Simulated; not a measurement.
Start from NbN in the rock salt structure (space group Fm-3m, No. 225; a = 4.4122 Å; relaxed with 0.1 eV smearing). Axes: x, y, z lie along the cube axes.

Calculations: r2SCAN/PAW, spin-orbit coupling left out, earlier PAW set.

Before the change:

| Quantity | Value |
|---|---|
| Pressure | 0.0 GPa |

Perturbation: the cell is compressed by 3.38 % along y with no lateral relaxation, atoms relaxed at fixed cell.

Q: How does this affect the energy relative to the base?

A: The energy goes up by 30 meV/atom.

Q: How does this affect the pressure?

A: The pressure (mean of the normal stresses, compression positive) goes from zero to 12.9 GPa.

The cells carry an imposed strain or load. Whether these cells are dynamically stable was not tested. The final runs are not spin-polarised.
